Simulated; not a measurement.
PtSe2 under a change: isotropic strain −1.50 %

The parent structure is PtSe2 in the CdI2 type structure (space group P-3m1, No. 164; a = 3.772 Å, c = 4.821 Å; layered; relaxed with 0.1 eV smearing).

Perturbation: the cell is scaled by 0.9850 in all directions, atoms relaxed at fixed cell.

Computed with PBE-D3(BJ) (PAW, spin-orbit coupling left out). Settings: 18×18×12 k-points, 0.1 eV Fermi–Dirac smearing.

| quantity | base | changed | shift |
|---|---|---|---|
| volume per atom | 19.80 Å³ | 18.93 Å³ | -0.878 Å³ |
| shortest interatomic distance | 2.526 Å | 2.507 Å | -0.019 Å |
| energy relative to the base (free energy F) | 0 meV/atom | +11 meV/atom | +11 meV/atom |
| pressure (mean of the normal stresses, compression positive) | 0.0 GPa | 4.2 GPa | +4.2 GPa |
| band gap | zero | zero | – |
| largest internal atomic displacement | – | 0.037 Å | – |

Final structure:

```
PtSe2
1.0
    3.71564     0.00000     0.00000
   -1.85782     3.21784     0.00000
    0.00000     0.00000     4.74884
Pt Se
1 2
Direct
  0.00000   0.00000   0.00000
  0.66667   0.33333   0.27326
  0.33333   0.66667   0.72674
```

No phonon test of stability was made. All final runs are without spin polarisation. Bulk PtSe2 is a semimetal, so the zero gap is expected.
